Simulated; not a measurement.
Start of a relaxation of zinc blende ZnSe, (110) cell, strained to GaAs +2.0% (held in plane at the lattice of GaAs strained by +2 %) (the substrate's cell is 0.1 % off cubic on its mesh, so the two in-plane strains differ):

```
CELL_PARAMETERS angstrom
      4.14545     0.00000     0.00000
      0.00000     5.85660     0.00000
      0.00000     0.00000     3.99525
ATOMIC_POSITIONS crystal
  Zn 0.00000 0.00000 0.00000
  Se 0.50000 0.25000 0.00000
  Zn 0.50000 0.50000 0.50000
  Se 0.00000 0.75000 0.50000
```

The numbers are results of PBE (plane waves to 420 eV, PAW), not measurements. Scalar-relativistic, without spin–orbit coupling. Its k-point mesh 8×5×8, Fermi–Dirac width 0.01 eV.

Held fixed: cell quantities a, b, angles; free forces relaxed under 0.01 eV/Å.

Q: What does it relax into, and how much energy is released?

A: The energy falls by 0.004 eV, and the end has space group Imm2, which the start had and the run cannot lower.

```
CELL_PARAMETERS angstrom
      4.14545     0.00000     0.00000
      0.00000     5.85660     0.00000
      0.00000     0.00000     3.99557
ATOMIC_POSITIONS crystal
  Zn 0.00000 0.00258 0.00000
  Se 0.50000 0.24742 0.00000
  Zn 0.50000 0.50258 0.50000
  Se 0.00000 0.74742 0.50000
```
